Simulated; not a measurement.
Start from Ir in the fcc (Cu type) structure (space group Fm-3m, No. 225; a = 3.872 Å; relaxed with 0.1 eV smearing). Axes: x, y, z lie along the cube axes.

Method: PBE (PAW, scalar-relativistic without spin-orbit coupling).

Strains are applied to the cell and any free atomic positions relax.

One change was made to it. Results:

The shortest interatomic distance drops by 4.1 pm, from 273.8 pm to 269.7 pm; the energy rises by 25 meV/atom.

Q: Name the change that was made.
A. uniaxial strain ε_zz = −1.00 %
B. uniaxial strain ε_zz = −3.00 %
C. uniaxial strain ε_zz = +0.50 %

A: B, uniaxial strain ε_zz = −3.00 %. For comparison, the energy relative to the base in the other runs: uniaxial strain ε_zz = +0.50 % gives +0.7 meV/atom; uniaxial strain ε_zz = −1.00 % gives +2.7 meV/atom.

Whether these cells are dynamically stable was not tested. The final runs are not spin-polarised.
